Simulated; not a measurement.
Formation energy of the localised charge states of Ti on the Hf site + O vacancy (Ti_Hf+V_O) in monoclinic HfO2 (start: the Hf site; O(1) 2.05 Å away; 96-site cell, 2×2×2 shifted sampling) against the Fermi level, O-rich (Δμ(Hf) = -10.38 eV, Δμ(O) = 0.00 eV, Δμ(Ti) = -9.15 eV, bounded by anatase TiO2; only phases computed here count, gases as isolated molecules at 0 K). Level of theory: PBE, PAW (plane waves to 420 eV).

Charges with a result: +2, +1, 0. Others weren't obtained, and one of them could lie lower, also by skipping a charge.

Cell and caveats: 96-site cell; 2×2×2 shifted k-points; host gap 4.04 eV; charged states image-corrected; no spin–orbit coupling; no Hubbard U; finite-size errors of tenths of an eV; flagged in the runs: a host whose relaxation on this sampling wasn't shown to rest, a strain field that reaches the edge of the cell.

```
E_F − E_VBM (eV)  q = +2  q = +1  q = 0
----------------  ------  ------  -----
0.00                0.74    3.34   6.22
0.50                1.75    3.84   6.22
1.01                2.76    4.35   6.22
1.51                3.77    4.85   6.22
2.02                4.78    5.36   6.22
2.52                5.79    5.86   6.22
3.03                6.80    6.37   6.22
3.53                7.81    6.87   6.22
4.04                8.82    7.38   6.22
```

Crossings of the lowest lines: (+2/+1) at 2.60 eV; (+1/0) at 2.88 eV.
